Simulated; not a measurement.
Do energy and pressure agree? Two volumes of ZrO₂ (I4mm, 3 atoms in the cell)

```yaml
crystal:
  lattice:
    - [0.00000, 2.55773, 2.55773]
    - [2.55773, 0.00000, 2.55773]
    - [2.55773, 2.55773, 0.00000]
  atoms:
    - { symbol: Zr, position: [0.00977, 0.00977, 0.99023] }
    - { symbol: O, position: [0.25000, 0.25000, 0.25000] }
    - { symbol: O, position: [0.75000, 0.75000, 0.75000] }
```

Method of the run: PBE (plane waves, PAW).

Settings: basis.ecutwfc = 1010 eV; kpoints.mp_grid.grid = 8 8 8; hamiltonian.xc = pbe; hamiltonian.pseudopotentials = {kind: paw} (the program's default PAW files); scf.occupations.method = fermi_dirac; scf.occupations.width = 0.01 eV. This cutoff ends a ladder whose last two steps agree within 1 meV/atom.

The second cell is the first with its lattice scaled by 0.98, at the same fractional positions.

The starting cell has typed, rounded lattice constants, without a prior relaxation at this level. Its lattice was rescaled by up to half a per cent. One atom was moved a little off its site on purpose. The program's pressure includes its estimate of the finite-basis (Pulay) stress.

| cell | volume (Å³/atom) | pressure (GPa) | F less the first cell's (meV/atom) |
|---|---|---|---|
| first | 11.1550 | 0.30 | 0.00 |
| second | 10.4990 | 16.62 | ? |

Question: Estimate the energy of the second cell from the pressures, and the bulk modulus between the two volumes.

Answer: With P = −dF/dV, the trapezoid gives ΔF ≈ −(P₁ + P₂)/2 · ΔV = −(8.460 GPa) · (-0.6560 Å³) = 34.64 meV/atom (1 eV/Å³ = 160.22 GPa). The modulus at fixed fractional positions is B = −ΔP/Δln V = 269 GPa, a mean over the interval; zero pressure lies outside it, so this is not the modulus at equilibrium. P(V) is curved, so the trapezoid lies high by about |ΔV|³·B·(1 + B′)/(12·V̄²) = 1.69 meV/atom for an assumed B′ = 4, which leaves 32.95 meV/atom. The runs gave 32.92 meV/atom, a miss of 0.03 meV/atom. Cases were kept where this miss is small, so the page shows the method and is no test of it.

Left out of this page: 15 runs of the series outside the window shown, repeating another row's setting, or not comparable.

Keys are those of the program.
